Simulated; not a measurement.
Base system: TiS₂ in the CdI2 type structure (space group P-3m1, No. 164; a = 3.410 Å, c = 5.741 Å; layered, stacked along the Cartesian z axis).

It is then changed as follows: every Ti is replaced by Zr, then cell and atoms are relaxed.

Levels (PAW): r2SCAN+rVV10 (500 eV, spin-orbit coupling left out); HSE06 (420 eV, no spin-orbit coupling).

The geometry is relaxed with r2SCAN+rVV10.

| Item | Result |
|---|---|
| r2SCAN+rVV10 lowest conduction level above the VBM at special points | L 1.17 eV; M 1.34 eV; A 1.75 eV; Γ 1.79 eV |

### Question
What does HSE06 give at this geometry for the lowest conduction level above the VBM at special points?

### Answer
The lowest conduction level above the VBM at special points becomes L 1.67 eV; M 1.83 eV; A 2.33 eV; Γ 2.37 eV (r2SCAN+rVV10: L 1.17 eV; M 1.34 eV; A 1.75 eV; Γ 1.79 eV).

Single points use the geometry relaxed with r2SCAN+rVV10. The hybrid gap comes from the SCF mesh plus the semilocal run's edge points and a few special points and is an upper bound. The levels and masses belong to the bands next to the band gap. No phonon test of stability was made. All final runs are without spin polarisation.
